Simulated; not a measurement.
**NaCl under a change: tensor shear ε_xy = +1.14 %**

Start from NaCl in the rock salt structure (space group Fm-3m, No. 225; a = 5.6955 Å). Axes: x, y, z lie along the cube axes.

One thing is altered: tensor shear ε_xy = +1.14 % (engineering shear γ = 0.0228); the atoms relax in the strained cell.

Level of theory: plane-wave PAW DFT at the PBE level (unnamed code 420 eV), no spin-orbit coupling. Settings: 10×10×10 k-points, 0.05 eV Fermi–Dirac smearing.

```csv
quantity,base,changed,shift
volume per atom,23.09 Å³,23.09 Å³,0.00 Å³
shortest interatomic distance,2.848 Å,2.848 Å,0.000 Å
energy relative to the base (free energy F),0 meV/atom,+0.5 meV/atom,+0.5 meV/atom
band gap,5.00 eV,4.95 eV,-0.043 eV
gap character,direct at Γ,direct at Γ,–
electron mass,0.40 mₑ (at Γ),0.40 mₑ (at Γ),–
"valence-band top at Γ (three highest levels, from the VBM)","0.00, 0.00, 0.00 eV","0.00, -0.04, -0.08 eV",–
"stress (xx, yy, zz, yz, xz, xy; compression positive)",–,"(0.01, 0.01, 0.00, 0.00, 0.00, -0.28) GPa",–
```

Cost of the whole job for the changed cell (relaxation, final SCF and bands): about 10 core-seconds (a rough figure).

Masses are band curvatures over ±0.01 Å⁻¹ around the edge. Stability against distortions was not tested. Labels are those of the standard path for the cell's own space group.
